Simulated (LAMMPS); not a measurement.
LAMMPS 22 Jul 2025, classical MD, EAM (Cu_mishin1.eam.alloy): Cu, 500000 atoms.

- task: MD, nve
- potential: EAM, Cu_mishin1.eam.alloy
- copies of the repeat unit: 50×50×50
- shape (slab and sphere leave vacuum in the box): bulk
- temperature: 800 K
- steps: 300
- timestep: 2 fs
- neighbor skin: 2 Å
- neigh_modify: every 1 delay 0 check yes
- thermo: 100
- newton: on (default)
- atom_modify sort (bins of 2 Å where set): 1000 (default)
- comm_style: brick (default)
- box: 180.8 × 180.8 × 180.8 Å
- start: generated fcc lattice, warmed in an untimed run
- compared values: energy and forces of the first step, drift over the run

Hardware: Arm Neoverse V2, 96 cores on 1 socket, no SMT, 1 L3 cache group.

Each time is the median wall time of two to five repeats, run one at a time on the otherwise empty machine; start-up is included. Processes are pinned to neighbouring cores unless said otherwise. Build: PyPI wheel: MPICH, OPENMP and OPT packages. Other compilers and libraries give other times. Scratch files lie in a memory file system. A preparatory run goes ahead and isn't timed.

Started as
```bash
# ahead of the timed run: OMP_NUM_THREADS=1 mpirun -np 48 lmp -in in.warm -log none -nocite
OMP_NUM_THREADS=1 mpirun -np 32 lmp -in in.lmp -log log.lammps -nocite
```
(32 ranks, skin = 2 Å, neigh_modify = every 1 delay 0 check yes) it takes 6.3 s and 8 neighbour list builds.

Task: Predict the time once the run is changed to skin = 0.5 Å, neigh_modify = every 50 delay 0 check no.

Result: About 5.2 s (3 runs within 1 %): 1.2× as fast. List entries an atom go from 73 to 39, Neigh from 0.18 to 0.11 s and Pair from 5.5 to 4.6 s. Neighbour list builds go from 8 to 6. Change in the result: first-step energy and forces on 48 atoms equal as printed, since the list is fresh there. Drift of the total energy goes from -0.0002 to 0.064 meV an atom: atoms outrun the thin skin between the unchecked builds, so pairs within the cutoff are missed. The gain in time comes at the cost of correct forces later in the run.
